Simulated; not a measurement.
A set of cells, compared by their work function (top / bottom face where they differ).

Cell A: a slab of Pt (fcc, Fm-3m) cut along (111), 7 atoms, hexagonal cell of 2.81 Å (6.8 Å²), symmetry P-3m1 within 0.02 Å, 13.7 Å thick under 16 Å of vacuum, in-plane vectors held at the crystal's; planes from bottom to top: Pt × 7; all atoms within 0.5 Å of the crystal's sites, in a cell too small to show a reconstruction; spin state with PBE: run without spin, k-point mesh 19×19×1.
```
CELL_PARAMETERS angstrom
      2.80863     0.00000     0.00000
      1.40432     2.43235     0.00000
      0.00000     0.00000    29.75942
ATOMIC_POSITIONS crystal
  Pt 0.00000 0.00000 0.26899
  Pt 0.33333 0.33333 0.34656
  Pt 0.66667 0.66667 0.42319
  Pt 0.00000 0.00000 0.50000
  Pt 0.33333 0.33333 0.57681
  Pt 0.66667 0.66667 0.65344
  Pt 0.00000 0.00000 0.73101
```

Cell B: a slab of Pt (fcc, Fm-3m) cut along (111), 30 atoms, hexagonal cell of 5.62 Å (27.3 Å²), symmetry P-3m1 within 0.02 Å, 15.6 Å thick under 15 Å of vacuum, in-plane vectors held at the crystal's; planes from bottom to top: H | Pt4 × 7 | H; added, foreign or displaced atoms, above the top plane and below the bottom plane: two times H bound to 3 Pt at 1.86 Å; spin state with PBE: run without spin, k-point mesh 10×10×1.
```xyz
30
Lattice="5.6173 0.0000 0.0000 2.8086 4.8647 0.0000 0.0000 0.0000 30.9315" Properties=species:S:1:pos:R:3 pbc="T T T"
Pt     0.0283     0.0163     8.5439
Pt     1.4043     0.8108    10.8823
Pt     5.6179     1.6212    13.1825
Pt     0.0000     0.0000    15.4658
Pt     1.4043     0.8108    17.7597
Pt     5.6199     1.6200    20.0375
Pt    -0.0283    -0.0163    22.3876
Pt     1.4043     2.3997     8.5439
Pt     2.8059     3.2447    10.8940
Pt     7.0216     4.0539    13.1718
Pt     1.4043     2.4323    15.4658
Pt     2.8080     3.2435    17.7490
Pt     7.0216     4.0539    20.0492
Pt     1.4043     2.4650    22.3876
Pt     2.7804     0.0163     8.5439
Pt     4.2129     0.8077    10.8940
Pt     2.8080     1.6212    13.1825
Pt     2.8086     0.0000    15.4658
Pt     4.2129     0.8100    17.7490
Pt     2.8059     1.6200    20.0375
Pt     2.8369    -0.0163    22.3876
Pt     4.2129     2.4323     8.6035
Pt     5.6199     3.2447    10.8940
Pt     4.2129     4.0547    13.1825
Pt     4.2129     2.4323    15.4658
Pt     5.6179     3.2435    17.7490
Pt     4.2129     4.0570    20.0375
Pt     4.2129     2.4323    22.3280
H      1.4043     0.8108    23.2464
H      7.0216     4.0539     7.6851
```

Cell C: a slab of Pt (fcc, Fm-3m) cut along (111), 16 atoms, oblique cell of 5.62 × 2.81 Å (13.7 Å²), symmetry P2/m within 0.02 Å, 15.6 Å thick under 15 Å of vacuum, in-plane vectors held at the crystal's; planes from bottom to top: H | Pt2 × 7 | H; added, foreign or displaced atoms, above the top plane and below the bottom plane: two times H bound to 3 Pt at 1.86 Å; spin state with PBE: run without spin, k-point mesh 10×19×1.
```
Pt7H
1.0
    5.61726     0.00000     0.00000
    1.40432     2.43235     0.00000
    0.00000     0.00000    30.93151
Pt H
14 2
Direct
  0.01208   0.98827   0.27497
  0.16756   0.33262   0.35170
  0.83379   0.66629   0.42600
  0.00000   0.00000   0.50000
  0.16621   0.33371   0.57400
  0.83244   0.66738   0.64830
  0.98792   0.01173   0.72503
  0.49943   0.00092   0.27693
  0.66870   0.33149   0.35223
  0.33333   0.66676   0.42621
  0.50000   0.00000   0.50000
  0.66667   0.33324   0.57379
  0.33130   0.66851   0.64777
  0.50057   0.99908   0.72307
  0.16700   0.33262   0.75263
  0.83300   0.66738   0.24737
```

Cell D: a slab of Pt (fcc, Fm-3m) cut along (111), 9 atoms, hexagonal cell of 2.81 Å (6.8 Å²), symmetry P-3m1 within 0.02 Å, 15.7 Å thick under 15 Å of vacuum, in-plane vectors held at the crystal's; planes from bottom to top: H | Pt × 7 | H; added, foreign or displaced atoms, above the top plane and below the bottom plane: two times H bound to 3 Pt at 1.86 Å; spin state with PBE: run without spin, k-point mesh 19×19×1.
```
Pt7H2
1.0
    2.80863     0.00000     0.00000
    1.40432     2.43235     0.00000
    0.00000     0.00000    30.93151
Pt H
7 2
Direct
  0.00000   0.00000   0.27464
  0.33333   0.33333   0.35163
  0.66667   0.66667   0.42607
  0.00000   0.00000   0.50000
  0.33333   0.33333   0.57393
  0.66667   0.66667   0.64837
  0.00000   0.00000   0.72536
  0.33333   0.33333   0.75455
  0.66667   0.66667   0.24545
```

Plane-wave PAW calculations with the program, its default PAW set, cutoff 420 eV, 500 eV for r2SCAN. The structures are at rest with PBE, within the held lattices; other levels are single points on them. Neutral cells; Fermi-Dirac smearing of at most 0.10 eV in the solids, energies taken to zero width. The lattices are those relaxed with PBE, so at other levels the solids can be strained, which adds to the spread. Larger cells are relaxed from a start prepared with the learned potential CHGNet till forces fall under 0.03 eV/Å, which some starts already meet. The structures are the rest points that the relaxations reached, not proven lowest. The runs are scalar-relativistic, without spin-orbit coupling. No correction for cell size. A dispersion term ran beside these levels; it doesn't touch the electrons. Vacuum level less Fermi level; the slabs are metallic.

Question: Give the work function (top / bottom face where they differ) (eV) at the level PBE, cell by cell.

Answer: 
```tsv
system	PBE
A	5.68
B	5.61
C	5.50
D	5.18
```

With PBE the top face's value is lowest for D and highest for A.

Question: Does the picture change with the functional?

Answer: 
| cell | r2SCAN |
|---|---|
| A | 5.74 |
| B | 5.69 |
| C | 5.60 |
| D | 5.29 |

With r2SCAN the top face's value is lowest for D and highest for A.
